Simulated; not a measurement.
```
CuI
1.0
    0.06079     3.03967     3.03967
    3.03967     0.06079     3.03967
    3.10047     3.10047     0.00000
Cu I
1 1
Direct
  0.00422   0.00422   0.99578
  0.24578   0.24578   0.25422
```

No spin polarisation.

The values are results of PBE (PAW, no spin-orbit coupling), not measurements. Settings: 9×9×9 k-points, 0.05 eV Fermi–Dirac smearing.

Q: Predict the valence-band top at Γ and gap character.

A: 
- Valence-band top at Γ (three highest levels, from the VBM) = 0.00, -0.03, -0.05 eV
- Gap character = direct at Γ

Spin-orbit coupling, missing from the scalar runs, can matter with I. The cells carry an imposed strain or load. Stability against distortions was not tested. The final runs are not spin-polarised. The cell was made from CuI in the zinc blende structure (space group F-43m, No. 216) by this change: tensor shear ε_xy = +2.00 %.
